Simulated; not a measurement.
Starting geometry of a relaxation of a model of amorphous Se$_{54}$I$_{4}$, as a machine-learned potential (CHGNet) left it. It is a model cell: composition and target density were chosen by hand (the cell below is not at that density), and all elements were melted together.

```
CELL_PARAMETERS angstrom
     14.20210     0.00000     0.00000
      0.00000    14.20210     0.00000
      0.00000     0.00000    14.20210
ATOMIC_POSITIONS crystal
  Se 0.66847 0.92514 0.21613
  Se 0.82046 0.94624 0.58511
  Se 0.56570 0.10366 0.81886
  Se 0.50893 0.80253 0.19652
  Se 0.81095 0.45901 0.72791
  Se 0.30497 0.84370 0.18147
  Se 0.43716 0.29983 0.45728
  Se 0.87755 0.07199 0.68163
  Se 0.28431 0.50632 0.81622
  Se 0.16668 0.44428 0.91423
  Se 0.88526 0.86817 0.00424
  Se 0.32812 0.81670 0.56380
  Se 0.45009 0.13718 0.40935
  Se 0.37674 0.69165 0.19100
  Se 0.68681 0.78829 0.31771
  Se 0.41751 0.02869 0.84705
  Se 0.08115 0.17122 0.24339
  Se 0.91783 0.21743 0.25002
  Se 0.23195 0.05193 0.94373
  Se 0.43333 0.56994 0.53383
  Se 0.11548 0.16631 0.90982
  Se 0.00302 0.56578 0.17492
  Se 0.30223 0.20390 0.45081
  Se 0.06173 0.75133 0.24775
  Se 0.77445 0.80295 0.17005
  Se 0.18922 0.16609 0.06305
  Se 0.55019 0.93757 0.80174
  Se 0.81910 0.52185 0.57107
  Se 0.07765 0.36547 0.67193
  Se 0.60761 0.51963 0.96500
  Se 0.34319 0.86746 0.72492
  Se 0.97869 0.89016 0.66046
  Se 0.92492 0.62416 0.67325
  Se 0.92161 0.70877 0.04274
  Se 0.96993 0.74836 0.57598
  Se 0.18593 0.85634 0.29048
  Se 0.93132 0.41539 0.19730
  Se 0.88460 0.36874 0.60885
  Se 0.51457 0.26697 0.26407
  Se 0.01345 0.79197 0.93236
  Se 0.01780 0.13059 0.09168
  Se 0.61967 0.23301 0.13785
  Se 0.55377 0.10814 0.22826
  Se 0.72464 0.01039 0.71083
  Se 0.19154 0.86070 0.65488
  Se 0.03079 0.41587 0.82018
  Se 0.09746 0.59968 0.31271
  Se 0.41849 0.40372 0.81348
  Se 0.40346 0.68070 0.65205
  Se 0.00526 0.34129 0.32827
  Se 0.53123 0.58799 0.83446
  Se 0.43749 0.51066 0.95210
  Se 0.31689 0.45546 0.53135
  Se 0.55906 0.66927 0.28278
  I  0.72772 0.35369 0.00604
  I  0.08348 0.16603 0.67741
  I  0.49146 0.24966 0.68912
  I  0.26104 0.47108 0.34244
```

The numbers are results of PBE-D3(BJ), scalar-relativistic without spin-orbit coupling, PAW (unnamed code default set, large-core I and Se) (plane waves to 420 eV), not measurements. Sampling: one k-point at (1/4, 1/4, 1/4); Fermi-Dirac width 0.05 eV; no spin polarisation. The cell may change its volume and shape.

Neighbours within Se-Se 2.68 Å, Se-I 3.11 Å, I-I 3.34 Å count as bonded.

Task: What does the relaxation do?

Result: The energy falls by 463 meV/atom in 141 steps, and the largest force component goes from 1.51 to 0.013 eV/Å. The run converged. The volume changes by -39.0 %, to 1748.3 Å³ (the energy change holds a step of up to some meV/atom where a fresh plane-wave basis is taken at the new cell). Most of this shrinkage undoes the preparation, which let the hot cell widen and left it far below the target density of 4.47 g/cm³. Stress components of up to 0.0 GPa stay. Mean coordination at one set of cut-offs (metal atoms count anions alone where O, N, F or Cl are present): Se 2.20 to 2.09, I 1.75 to 1.25. A later run seeded with moments lost them.

Task: How do the atoms move (Å, apart from the cell's own change and a common shift)?

Result: 
```
atom     dx     dy     dz
----  -----  -----  -----
I55    2.54  -1.69  -2.33
Se16  -1.46  -1.65   2.25
Se30   2.65   0.52  -1.45
Se11  -1.67   0.69  -2.43
Se27   0.40   0.18   2.68
Se50  -1.96   0.71  -1.40
Se38  -1.96  -1.09  -0.66
Se31   1.05   0.17   2.07
Se10  -0.21   2.18  -0.40
Se3    0.77   0.62   1.97
Se39   0.94  -1.87   0.57
Se2    0.16   0.78  -1.96
Se22   0.89  -1.38  -1.32
Se37  -0.26  -0.93  -1.73
I58   -1.72   0.01   0.74
Se21   1.67   0.52   0.64
Se1    1.62   0.34  -0.59
Se24  -0.45   0.70   1.54
Se40  -1.17   1.15  -0.31
Se13   0.35  -1.62  -0.19
Se41  -0.69  -1.27   0.73
Se26   0.25   1.35   0.79
Se6   -1.33  -0.78  -0.16
Se5   -1.33  -0.26  -0.74
Se51   1.25   0.73   0.39
Se32   1.14   0.52  -0.79
Se47  -1.42   0.21  -0.25
Se43  -1.16   0.29  -0.82
Se7    0.13  -0.34   1.39
Se15   0.78  -1.15   0.36
Se4   -0.16  -1.40  -0.20
Se44   0.42  -0.94  -0.91
Se28  -0.87   0.99   0.35
Se9    0.08   1.29  -0.42
Se18  -0.70   0.08   1.05
I56    0.88   0.71  -0.58
Se14  -0.72  -1.02  -0.04
Se52   1.22   0.18   0.08
I57    0.37  -0.68   0.92
Se42  -0.89   0.60  -0.47
Se54  -0.04   0.70   0.91
Se45   0.56   0.60   0.75
Se49   0.94   0.43  -0.40
Se8   -0.19   0.42  -1.00
Se29  -0.65   0.87  -0.05
Se12   0.44   0.86   0.38
Se17  -0.63  -0.33   0.74
Se23   0.50  -0.71  -0.17
Se19  -0.77  -0.34   0.00
Se25  -0.10  -0.78   0.15
Se48  -0.35   0.48   0.36
Se35   0.56  -0.17  -0.36
Se34  -0.07   0.06  -0.63
Se53  -0.08  -0.33   0.46
Se20  -0.15   0.06  -0.53
Se36   0.32   0.06   0.42
Se46   0.26   0.28   0.32
Se33   0.07   0.38   0.26
```
